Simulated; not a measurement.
Checking a run of the unnamed code on LaP (Pnma, 8 atoms in the cell). The aim is a self-consistent single point with DFT, PBE, plane waves, default PAW files.

Cell that was meant: a = 12.0529 Å, b = 4.1903 Å, c = 4.9501 Å, α = 90.00°, β = 90.00°, γ = 90.00°.

Part of the input:

Unnamed-code input:
```yaml
    - { symbol: P, position: [0.650500, 0.750000, 0.002300] }
    - { symbol: P, position: [0.150500, 0.750000, 0.497700] }
    - { symbol: P, position: [0.349500, 0.250000, 0.997700] }
basis:
  ecutrho_ratio: 1
kpoints:
  mp_grid:
    grid: [2, 5, 5]
```

The program printed (abridged):

```
WARN basis.ecutwfc = 420 eV, the default
   [... lines left out ...]
Bands: 40, of which v1, the nominal top of the filled ones, is band 32 counted from 1 (31 counted from 0)
Symmetry: 8 space group operations
Space group: Pnma (ITA 62), of the structure as read, at distance tolerance 6.3e-5 Å
k-points: 18 of 50
Initial density: superposition of atomic densities (neutral atoms: chi_scale 0, normalization atom), corrected by the library's trained network
Initial wavefunctions: pseudopotential atomic-orbital guess
Eigensolver: davidson
Functional: x = pbe(κ = 0.804, μ = 0.2195149727645171), c = pbe(β = 0.06672455060314922)
SCF iter   1: F=—  HF=-28030.454802 eV  |F-HF|=—  |Δ(HF+E_count)|=         —  Δρ=2.58e-3  dr2=2.29e-2  ethr=1.77e-3  ⟨swp⟩=7.7  Hψ=3700  notcnv=0
all-band conjugate gradients solve this SCF's bands
preconditioner: auto → Resta (q_TF=auto, 2.174 Å⁻¹)
SCF iter   2: F=—  HF=-28030.449115 eV  |F-HF|=—  |Δ(HF+E_count)|=   5.69e-3  Δρ=1.34e-3  dr2=3.01e-3  ethr=3.58e-5  ⟨swp⟩=2.1  Hψ=1492  notcnv=0  defer=48
   [... lines left out ...]
SCF iter   5: F=—  HF=-28030.450493 eV  |F-HF|=—  |Δ(HF+E_count)|=   1.14e-5  Δρ=3.55e-5  dr2=4.51e-6  ethr=4.84e-8  ⟨swp⟩=3.0  Hψ=1387  notcnv=0  defer=48
SCF iter   6: F=—  HF=-28030.450494 eV  |F-HF|=—  |Δ(HF+E_count)|=   5.49e-7  Δρ=9.53e-6  dr2=3.62e-7  ethr=7.05e-9  ⟨swp⟩=3.2  Hψ=1353  notcnv=0  defer=48
SCF iter   7: F=-28030.450494 eV  HF=-28030.450494 eV  |F-HF|=3.62e-9  |Δ(HF+E_count)|=   2.15e-7  Δρ=2.23e-6  dr2=1.97e-8  ethr=1.56e-10  ⟨swp⟩=18.0  Hψ=4096  notcnv=0
SCF 1 converged in 7 iterations: F = -28030.450494 eV  dr2 = 1.97e-8
Free energy (F): -28030.450494 eV
Internal energy: -28030.450488 eV  (E = F + TS)
E sigma→0 (E₀):  -28030.450491 eV
Entropy (-TS):   -0.000006 eV (-0.001 meV/atom)
Fermi energy:    7.947323 eV
--- Forces (eV/Å), atoms counted from 1 ---
  atom   1  La     0.57895026     0.00000000    -0.16592008
  atom   2  La    -0.57895026     0.00000000    -0.16592008
  atom   3  La    -0.57895026     0.00000000     0.16592008
  atom   4  La     0.57895026     0.00000000     0.16592008
  atom   5  P      0.74354647     0.00000000    -0.80236774
  atom   6  P     -0.74354647     0.00000000    -0.80236774
  atom   7  P     -0.74354647     0.00000000     0.80236774
   [... lines left out ...]
  P = ⅓ Tr σ = -1.8052 GPa (-18.052 kbar)
  The stress holds the Pulay correction, which leaves out the density cutoff's part. Without it, at fixed plane waves, as pw.x and ABINIT print it …
   [... lines left out ...]
```

**Question.** Is this run sound? If not, what is wrong?

**Answer.** The results are close to the sound ones and would serve for rough work. The doubtful point is a density cutoff or grid that is too coarse. The charge density holds wave vectors up to twice those of the orbitals (four times the energy cutoff), and hard augmentation charges can need more still; here four times is enough. The run converged in 7 iterations without an error; against the sound input the free energy goes down by 3.0 meV/atom, the pressure goes from -1.92 to -1.81 GPa, the largest force goes from 1.104 to 1.094 eV/Å and the gap on the mesh hardly changes (0.547 to 0.554 eV). The full log also holds (shortened here): “WARN basis.ecutrho_ratio = 1 (ecutrho = 420 eV) is below the records' recommended cutoff”. At a fixed set of plane waves, without the program's Pulay estimate, the pressure is -1.81 GPa against -1.93 GPa.

An input that runs soundly differs in these lines (not the only fix; some lines may just follow from the change or write a value another way):
```diff
-basis:
-  ecutrho_ratio: 1
```

With that input, the run converged in 7 iterations: free energy E − TS (on the zero of these files) -28030.4268 eV; gap on the k-point mesh 0.55 eV; pressure -1.92 GPa; largest force (vector length) 1.104 eV/Å (DFT, PBE, plane waves, default PAW files).

On the sound input: the starting cell was generated: these elements placed on a structure prototype, without a prior relaxation; it need not be a known phase or ordering of this composition. Forces in this geometry exceed 1 eV/Å. The unnamed code's pressure includes its estimate of the finite-basis (Pulay) stress.
